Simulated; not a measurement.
Start of a relaxation of (SiC)6/(AlN)2 zinc blende (110) superlattice on SiC (AlN held in this type, which need not be the stable form):

```yaml
crystal:
  lattice:
    - [3.09705, 0.00000, 0.00000]
    - [0.00000, 4.37979, 0.00000]
    - [0.00000, 0.00000, 12.41226]
  atoms:
    - { symbol: Si, position: [0.00000, 0.00000, 0.00000] }
    - { symbol: C, position: [0.50000, 0.25000, 0.00000] }
    - { symbol: Si, position: [0.50000, 0.50000, 0.12476] }
    - { symbol: C, position: [0.00000, 0.75000, 0.12476] }
    - { symbol: Si, position: [0.00000, 0.00000, 0.24952] }
    - { symbol: C, position: [0.50000, 0.25000, 0.24952] }
    - { symbol: Si, position: [0.50000, 0.50000, 0.37427] }
    - { symbol: C, position: [0.00000, 0.75000, 0.37427] }
    - { symbol: Si, position: [0.00000, 0.00000, 0.49903] }
    - { symbol: C, position: [0.50000, 0.25000, 0.49903] }
    - { symbol: Si, position: [0.50000, 0.50000, 0.62379] }
    - { symbol: C, position: [0.00000, 0.75000, 0.62379] }
    - { symbol: Al, position: [0.00000, 0.00000, 0.74903] }
    - { symbol: N, position: [0.50000, 0.25000, 0.74903] }
    - { symbol: Al, position: [0.50000, 0.50000, 0.87476] }
    - { symbol: N, position: [0.00000, 0.75000, 0.87476] }
```

All values below come from PBE (plane waves to 420 eV, PAW). No spin–orbit coupling. Its k-point mesh 8×6×2, Fermi–Dirac width 0.01 eV.

Held fixed: cell quantities a, b, angles; free forces relaxed under 0.02 eV/Å.

Question: What does it relax into, and how much energy is released?

Answer: The energy falls by 0.305 eV, and the end has space group Pmn2_1, which the start had and the run cannot lower.

```yaml
crystal:
  lattice:
    - [3.09705, 0.00000, 0.00000]
    - [0.00000, 4.37979, 0.00000]
    - [0.00000, 0.00000, 12.40323]
  atoms:
    - { symbol: Si, position: [0.00000, 0.00094, 0.00122] }
    - { symbol: C, position: [0.50000, 0.24000, 0.00142] }
    - { symbol: Si, position: [0.50000, 0.49087, 0.12490] }
    - { symbol: C, position: [0.00000, 0.74086, 0.12345] }
    - { symbol: Si, position: [0.00000, 0.99125, 0.24909] }
    - { symbol: C, position: [0.50000, 0.24145, 0.25007] }
    - { symbol: Si, position: [0.50000, 0.49125, 0.37470] }
    - { symbol: C, position: [0.00000, 0.74145, 0.37372] }
    - { symbol: Si, position: [0.00000, 0.99087, 0.49889] }
    - { symbol: C, position: [0.50000, 0.24086, 0.50034] }
    - { symbol: Si, position: [0.50000, 0.50094, 0.62257] }
    - { symbol: C, position: [0.00000, 0.74000, 0.62237] }
    - { symbol: Al, position: [0.00000, 0.01746, 0.74836] }
    - { symbol: N, position: [0.50000, 0.27716, 0.74599] }
    - { symbol: Al, position: [0.50000, 0.51746, 0.87543] }
    - { symbol: N, position: [0.00000, 0.77716, 0.87779] }
```
